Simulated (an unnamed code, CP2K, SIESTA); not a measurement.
## CaZrN2 (R-3m, 4 atoms in the cell) computed with different codes at matched settings

Band-structure calculation.

```
CaZrN2
1.0
    1.66753     0.96275     5.64201
   -1.66753     0.96275     5.64201
    0.00000    -1.92550     5.64201
Ca Zr N
1 1 2
Direct
  0.00000   0.00000   0.00000
  0.50000   0.50000   0.50000
  0.23812   0.23812   0.23812
  0.76188   0.76188   0.76188
```

Shared settings, as the unnamed code writes them: kpoints.mp_grid.grid = 8 8 8; scf.occupations.method = fermi_dirac; scf.occupations.width = 0.0037 Ry. Potentials and cutoffs stand in the table.

| code | model | gap along the path (eV) | smallest direct gap (eV) | cutoff |
|---|---|---|---|---|
| CP2K | PBEsol, GPW, DZVP-MOLOPT-SR-GTH basis, GTH-PBE potentials (GTH_POTENTIALS) | 0.37 | 1.03 | grid 500 Ry |
| unnamed code | PBEsol, PAW files made with PBE | 0.42 (on the 8 × 8 × 8 mesh, not along the path) | – | default |
| SIESTA | GGA PBEsol, numerical atomic orbitals DZP, PseudoDojo PBEsol standard norm-conserving potentials (rewritten from UPF to PSML) | 0.99 | 1.70 | grid 300 Ry |

CP2K and SIESTA give gaps along the same band path. The gap from the unnamed code is read on the k-mesh, which can miss the exact band edges.

CP2K and SIESTA use small atom-centred bases, whose incompleteness enters pressures, forces and empty levels differently from a plane-wave cutoff.

The starting cell comes from a database of computed structures (which also holds hypothetical and non-ambient phases and stackings), without a prior relaxation at this level. Its lattice was rescaled by a random factor within 2.5 % of one.

Left out of this page: Quantum ESPRESSO, Elk and FLEUR (not drawn, or without a comparable value).

Keys are those of the unnamed code.
